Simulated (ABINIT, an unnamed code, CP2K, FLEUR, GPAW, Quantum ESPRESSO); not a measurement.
# Code comparison for NaBeO3 (P1, 5 atoms in the cell)

Self-consistent single point, at a second geometry (atoms moved at random). First geometry:

```
NaBeO3
1.0
    3.50610     0.00000     0.00000
    0.00000     3.50610     0.00000
    0.00000     0.00000     3.50610
Na Be O
1 1 3
Cartesian
  0.00000   0.00000   0.00000
  1.75305   1.75305   1.75305
  1.75305   1.75305   0.00000
  0.00000   1.75305   1.75305
  1.75305   0.00000   1.75305
```

Second geometry:
```
NaBeO3
1.0
    3.50610     0.00000     0.00000
    0.00000     3.50610     0.00000
    0.00000     0.00000     3.50610
Na Be O
1 1 3
Direct
  0.01181   0.98441   0.99524
  0.51295   0.49024   0.52486
  0.50203   0.50820   0.00061
  0.98702   0.49959   0.49544
  0.48619   0.01755   0.48385
```

Shared settings, as the unnamed code writes them: kpoints.mp_grid.grid = 6 6 6; scf.occupations.method = fermi_dirac; scf.occupations.width = 0.05 eV. Potentials and cutoffs stand in the table.

| code | model | ΔF from the first geometry (meV/atom) | pressure (GPa) | largest force (eV/Å) | cutoff |
|---|---|---|---|---|---|
| Quantum ESPRESSO | LDA (PZ), GBRV 1.5 ultrasoft (LDA) pseudopotentials | 16.9 | -4.16 | 0.702 | 40 Ry |
| unnamed code | LDA (PW92), PAW files made with PBE | 16.6 | -5.52 | 0.692 | default |
| CP2K | LDA (Pade form), GPW, DZVP-MOLOPT-SR-GTH basis, GTH-PADE potentials (GTH_POTENTIALS) | 18.7 | -2.83 | – | grid 950 Ry |
| GPAW | LDA (Perdew-Wang 92), GPAW PAW datasets LDA (gpaw-data 1.0.1) | 18.0 | – | 0.768 | 950 eV |
| ABINIT | LDA (PW92), PAW (JTH v2.0 LDA PAW) | 16.9 | -5.48 | 0.707 | 30 Ha |
| FLEUR | LDA (Vosko-Wilk-Nusair), all-electron FLAPW (FLEUR), scalar-relativistic valence | 17.4 | – | – | Kmax 3.9 1/bohr |

Size of the force on each atom (eV/Å): Sizes of forces hide their directions.

```csv
code,Na1,Be2,O3,O4,O5
Quantum ESPRESSO,0.229,0.702,0.106,0.449,0.605
unnamed code,0.216,0.692,0.100,0.440,0.593
GPAW,0.224,0.768,0.150,0.505,0.648
ABINIT,0.226,0.707,0.105,0.441,0.601
```

A dash marks a value that a program does not give, or that is left out as unsure.

The spread over the programs that give each value: ΔF from the first geometry within 2.1 meV/atom; pressure within 2.69 GPa; largest force within 0.076 eV/Å.

CP2K uses small atom-centred bases, whose incompleteness enters pressures, forces and empty levels differently from a plane-wave cutoff. FLEUR treats all electrons, but the usual bases taken here (sphere radii, linearisation, local orbitals, empty states) were not tested for convergence, so the values are no reference for the others. The unnamed code's pressure is given at a fixed set of plane waves, as the other plane-wave codes print theirs; with its correction for the finite basis it is -4.85 GPa (the shift of 0.67 GPa shows how far the cutoff is from converged). The pressure of GPAW is left out: its cutoff lies under the one at which its stress was checked. The same LDA comes in different parametrisations, which differ slightly. In the pressure, Quantum ESPRESSO (by 1.32) and CP2K (by 2.65) lie more than 1 GPa from the median of the plane-wave programs.

The starting cell comes from a database of computed structures (which also holds hypothetical and non-ambient phases and stackings), without a prior relaxation at this level. Its lattice was rescaled by a random factor within 2.5 % of one. For this run, on top of that: atoms moved at random. The first geometry is a cubic perovskite in which Na and Be give too few electrons to fill the oxygen 2p shells. No starting moments were set, so a magnetic state of lower energy is not ruled out.

Left out of this page: SIESTA (failed or unconverged).

Keys are those of the unnamed code.
